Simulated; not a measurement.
```xyz
16
Lattice="0.0000 5.6228 5.6228 5.6228 0.0000 5.6228 5.6228 5.6228 0.0000" Properties=species:S:1:pos:R:3 pbc="T T T"
Al     0.0000     0.0000     0.0000
Al     2.8114     2.8114     0.0011
Al     2.8114     0.0011     2.8114
Al     5.6217     2.8114     2.8114
Al     0.0011     2.8114     2.8114
Al     2.8114     5.6217     2.8114
Al     2.8114     2.8114     5.6217
B      5.6228     5.6228     5.6228
As     1.4047     1.4047     1.4047
As     4.2182     4.2182     1.4047
As     4.2182     1.4047     4.2182
As     6.9052     4.3405     4.3405
As     1.4047     4.2182     4.2182
As     4.3405     6.9052     4.3405
As     4.3405     4.3405     6.9052
As     6.9052     6.9052     6.9052
```

The mixing enthalpy is taken against the end members in the zinc blende type, relaxed in the same cell and mesh.

All values below come from PBE (plane waves to 420 eV, PAW). Scalar-relativistic, without spin–orbit coupling; PBE gaps are too small against experiment. Its k-point mesh 4×4×4, Fermi–Dirac width 0.01 eV.

Give the composition and order of this alloy cell, and its volume, bond lengths, mixing enthalpy and gap.

A 16-atom cell of (Al,B)As started in the zinc blende structure, site fractions Al 0.875, B 0.125, short-range order -0.14 among the nearest mixed sites (0 is random, a negative value favours unlike neighbours), space group F-43m at the end, an ordered arrangement that its symmetry holds.
- volume per atom: 22.22 Å³
- Al–As bonds (within 1.22 times the sum of covalent radii): 2.469 Å on average, from 2.433 to 2.515 (28)
- As–B bonds (within 1.22 times the sum of covalent radii): 2.221 Å on average, from 2.221 to 2.221 (4)
- mixing enthalpy per site of the mixed sublattice: 169 meV
- departure of the mean lattice parameter from Vegard's line: under 0.15 %
- PBE gap over the mesh and listed points off it: 0.67 eV
